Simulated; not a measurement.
A structure of TiSe2 on TiSe2 (TiSe2 octahedral (1T); facing atoms over hollows or bridges) off equilibrium:

```xyz
6
Lattice="3.4830 0.0000 0.0000 -1.7415 3.0163 0.0000 0.0000 0.0000 27.5000" Properties=species:S:1:pos:R:3 pbc="T T T"
Se     1.7415     1.0054     9.0000
Ti     0.0000     0.0000    10.5500
Se     0.0000     2.0109    12.1000
Se     1.4512     2.5136    15.4000
Ti    -0.2902     1.5082    16.9500
Se     1.4512     0.5027    18.5000
```

These are PBE+D3(BJ) (plane waves to 420 eV, PAW) values and carry that method's errors. No spin–orbit coupling; the runs are not spin-polarised. Its k-point mesh 15×15×1, Fermi–Dirac width 0.05 eV. A dipole correction is on.

Question: What forces act on the atoms (eV/Å, in the order given)?

Answer: 
```tsv
atom	Fx	Fy	Fz
Se1	-0.005	-0.004	-0.167
Ti2	0.003	0.006	0.079
Se3	-0.018	-0.005	0.175
Se4	0.018	0.005	-0.175
Ti5	-0.003	-0.006	-0.079
Se6	0.005	0.004	0.167
```
